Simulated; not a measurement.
Consider HfO2 in the fluorite structure (space group Fm-3m, No. 225; a = 5.0585 Å).

The other end (x = 1) is ZrO2 in the fluorite structure (space group Fm-3m, No. 225): 10.98 Å³/atom, gap 3.89 eV; this end may not be an ambient phase.

Method: r2SCAN, PAW, cutoff 500 eV, spin-orbit coupling left out.

Before the change:

| Item | Value |
|---|---|
| Electron mass | 1.1 mₑ along k, 0.76 mₑ across (at X) |
| Volume per atom | 10.79 Å³ |

Now apply this change: a fraction x = 0.5 of the Hf sites is given to Zr, ordered in a cell of 6 atoms (starting symmetry P4/mmm) and fully relaxed.

Tabulated Pauling electronegativity and covalent radius: Hf 1.30, 1.75 Å; Zr 1.33, 1.75 Å.

Starting cell:

```xyz
6
Lattice="0.0000 -2.5370 -2.5370 0.0000 -2.5370 2.5370 -5.0739 0.0000 0.0000" Properties=species:S:1:pos:R:3 pbc="T T T"
Hf     0.0000     0.0000     0.0000
Zr    -2.5370    -2.5370     0.0000
O     -3.8055    -3.8055     1.2685
O     -1.2685    -1.2685     1.2685
O     -1.2685    -1.2685    -1.2685
O     -3.8055    -1.2685     1.2685
```

### Question
Estimate the effect on the electron mass.

### Answer
The electron mass goes from 1.1 mₑ along k, 0.76 mₑ across (at X) to 0.62 mₑ along c, 1.2 mₑ across (at Γ).

### Question
Estimate the effect on the mean first-shell distances.

### Answer
The mean first-shell distances comes out as Hf–O 2.193 Å (end compound 2.190 Å), Zr–O 2.201 Å (end compound 2.204 Å).

### Question
What does the calculation give for the volume per atom after the change?

### Answer
The volume per atom increases by 0.10 Å³ to 10.89 Å³.

### Question
What happens to the gap character?

### Answer
The gap character (in this cell's own zone, which can be folded) is indirect, M → Γ.

These are small ordered cells, not random alloys; other orderings at the same x differ. With Hf present, leaving out spin-orbit coupling can change the band edges. Masses are band curvatures over ±0.01 Å⁻¹ around the edge. Along k means along the line from Γ to the band edge. Stability against distortions was not tested. This is not the structure that HfO2 has at room temperature and ambient pressure. This is not the structure that ZrO2 has at room temperature and ambient pressure. k-point labels follow each cell's own Brillouin zone.
